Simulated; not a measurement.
Cost and result by functional for the surface energy of the (21-33) surface of hcp Lu in its 1x1 cell, outermost plane spacing 0.16 Å in the ideal cut, in the program (plane waves, PAW). Single points on the PBE structure, on one kind of machine; costs are rough ratios of the slab run's core time (references not counted) to the cheapest single point. r2SCAN's cost holds its higher cutoff (500 against 420 eV). Differences are taken against r2SCAN for comparison alone: no measured value is at hand, so the table doesn't rank accuracy.

Slab: 22 atoms, 9.9 Å thick at the start (thin: gaps and levels are the slab's own); k 6x4x1, smearing 0.1 eV, dipole-corrected; all atoms relaxed; start symmetry kept, larger cells not searched; no spin, no spin-orbit, no U. These notes are the PBE run's.

| functional | relative cost | surface energy (J/m²) | less r2SCAN (J/m²) |
|---|---|---|---|
| LDA | 1 | 1.35 | 0.04 |
| RPBE | 1 | 1.11 | -0.21 |
| PBEsol | 1 | 1.31 | 0.00 |
| r2SCAN | 2 | 1.31 | 0.00 |
| PBE (the relaxed run's value) | – | 1.20 | -0.12 |

The values span 0.24 J/m², while the single points' costs differ by a factor of roughly 2. Differences are of unrounded values.

The program is an electronic-structure code.
